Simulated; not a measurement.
Spinel LiMn2O4, treated with PBEsol (plane waves, PAW).

Run with plane-wave cutoff 520 eV, 12×12×12 k mesh, Fermi–Dirac smearing 0.05 eV, spin-polarised with parallel moments, scalar-relativistic PAW data made under PBE.

Pressure at four volumes; x = ln(V/9.295 Å³). One pressure is withheld.

```tsv
V (Å³/atom)	x	P (GPa)
8.923	-0.0408	?
9.109	-0.0202	3.28
9.295	0.0000	0.01
9.667	0.0392	-5.60
```

Problem. Pass a parabola P(x) through the three rows shown, estimate the bulk modulus and its pressure derivative near zero pressure, and predict the withheld pressure.

Solution. Slopes between the rows: (0.01 − (3.28))/(0.0000 − (-0.0202)) = -161.88 and (-5.60 − (0.01))/(0.0392 − (0.0000)) = -143.11 GPa. Their difference over the span 0.0594 is c = 18.77/0.0594 = 316.0 GPa, so P(x) = 3.28 + (-161.88)(x − (-0.0202)) + 316.0 (x − (-0.0202))(x − (0.0000)). At the middle row B = −dP/dx = −[-161.88 + 316.0 × 0.0202] = 155.5 GPa, and B′ = dB/dP = 2c/B = 4.1. At x = -0.0408 the parabola gives 6.88 GPa; the run gives 6.92 GPa. The Birch–Murnaghan fit to the energies at all volumes has B0 = 155 GPa and B′ = 4.2.

Note: the run ended in a low-spin state, with 10 μB per cell of four Mn, well below the high-spin moments of Mn³⁺ and Mn⁴⁺, and the volume and stiffness belong to that state; the magnetic order was assumed, not searched for or taken from measurement; the formula asks for a mixed valence, which symmetry can spread over equal sites; charge order can open a gap; the relaxation could not lower the start's symmetry, so the cell can be a saddle point above a distorted one; the volume lies 7 % below that of the published cell; functionals without U or exact exchange can leave correlated insulators metallic, so the missing gap need not be real.

The program is a code for electronic structure.
